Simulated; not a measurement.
A bare W wire along [100], 5 atoms a period, off equilibrium:

```xyz
5
Lattice="14.5000 0.0000 0.0000 0.0000 14.5000 0.0000 0.0000 0.0000 3.1700" Properties=species:S:1:pos:R:3 pbc="T T T"
W      5.6650     5.6650     1.5850
W      5.6650     8.8350     1.5850
W      7.2500     7.2500     0.0000
W      8.8350     5.6650     1.5850
W      8.8350     8.8350     1.5850
```

The numbers are results of PBE (plane waves to 420 eV, PAW), not measurements. Mesh 1×1×20. No spin polarisation, so a magnetic state wasn't tested. Periodic along z alone, with about 11 Å of vacuum beside it. An idealised model, cut from the bulk lattice. Values not marked SOC lack spin–orbit coupling. Fermi–Dirac width 0.05 eV.

Task: What forces act on the atoms (eV/Å, in the order given)?

Result: 
```json
[
 {"atom": "W1", "Fx": "2.983", "Fy": "2.983", "Fz": "0.000"},
 {"atom": "W2", "Fx": "2.983", "Fy": "-2.983", "Fz": "0.000"},
 {"atom": "W3", "Fx": "0.000", "Fy": "0.000", "Fz": "0.000"},
 {"atom": "W4", "Fx": "-2.983", "Fy": "2.983", "Fz": "0.000"},
 {"atom": "W5", "Fx": "-2.983", "Fy": "-2.983", "Fz": "0.000"}
]
```
